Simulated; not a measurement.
A run: ZrSi2 with a change (Si → Ga); plane-wave PAW DFT at the PBE level (420 eV), without spin-orbit coupling.

Input:

Input:
```yaml
crystal:
  lattice:
    - [2.0297067132, -7.192810244, 0]
    - [2.0297067132, 7.192810244, 0]
    - [0, 0, 3.8288673905]
  atoms:
    - { symbol: Ga, position: [0.934059614, 0.065940386, 0.75] }
    - { symbol: Ga, position: [0.065940386, 0.934059614, 0.25] }
    - { symbol: Ga, position: [0.2469101231, 0.7530898769, 0.75] }
    - { symbol: Ga, position: [0.7530898769, 0.2469101231, 0.25] }
    - { symbol: Zr, position: [0.5910379257, 0.4089620743, 0.75] }
    - { symbol: Zr, position: [0.4089620743, 0.5910379257, 0.25] }
basis: { ecutwfc: 420, ecutrho_ratio: 4, xc_grid: 2, fft_grid_basis: typed }
kpoints: { mp_grid: { grid: [12, 12, 12] } }
hamiltonian:
  xc: pbe
  dispersion: none
  pseudopotentials: { kind: paw }
scf: { occupations: { method: fermi_dirac, width: 0.05 }, convergence: { dr2_threshold: 0.0000000006 } }
output: { forces: true, stress: true }
checkpoint: { write: state.ck, write_every: 1000 }
```

Output (explanatory and most iteration lines left out):

```
Pseudopotential: Ga, paw, valence charge 13
Pseudopotential: Zr, paw, valence charge 12
Crystal: 6 atoms, lattice volume = 111.798 Å³
Basis set: ecut = 420 eV, 2191 PW (Γ), exchange–correlation on 100×100×54 points (8 copies of the dense FFT grid, shifted against one another)
Bands: 44, of which v1, the nominal top of the filled ones, is band 38 counted from 1 (37 counted from 0)
Symmetry: 8 space group operations
Space group: Cmcm (ITA 63), of the structure as read, at distance tolerance 4.8e-5 Å
k-points: 301 of 1728
Functional: x = pbe(κ = 0.804, μ = 0.2195149727645171), c = pbe(β = 0.06672455060314922)
SCF iter   1: F=—  HF=-23502.476753 eV  |F-HF|=—  |Δ(HF+E_count)|=         —  Δρ=2.87e-3  dr2=9.91e-3  ethr=1.77e-3  ⟨swp⟩=6.2  Hψ=53313  notcnv=0
SCF iter   2: F=—  HF=-23502.475932 eV  |F-HF|=—  |Δ(HF+E_count)|=   8.20e-4  Δρ=1.71e-3  dr2=3.60e-3  ethr=1.30e-5  ⟨swp⟩=1.8  Hψ=17487  notcnv=0  defer=3
SCF 1 converged in 10 iterations: F = -23502.475759 eV  dr2 = 7.76e-11
SCF converged after 10 iterations
Free energy (F): -23502.475759 eV
Internal energy: -23502.447050 eV  (E = F + TS)
E sigma→0 (E₀):  -23502.461404 eV
Entropy (-TS):   -0.028709 eV (-4.785 meV/atom)
Fermi energy:    12.147464 eV
--- Forces (eV/Å), atoms counted from 1 ---
  atom   1  Ga     0.00000000     0.00068140     0.00000000
  atom   2  Ga     0.00000000    -0.00068140    -0.00000000
  atom   3  Ga     0.00000000     0.00001227     0.00000000
  atom   4  Ga     0.00000000    -0.00001227    -0.00000000
  atom   5  Zr     0.00000000    -0.00032461     0.00000000
  atom   6  Zr     0.00000000     0.00032461    -0.00000000
--- Stress (GPa, compression-positive) ---
       -0.004660      -0.000000      -0.000000
       -0.000000       0.000095      -0.000000
       -0.000000      -0.000000       0.005958
  P = ⅓ Tr σ = 0.0005 GPa (0.005 kbar)
```

Stability against distortions was not tested. All final runs are without spin polarisation. The cell was made from ZrSi2 by this change: Si → Ga; the result is a hypothetical phase, not in the database extracts checked. ZrGa2 has a high density of states at the Fermi level and may be magnetic at this level.
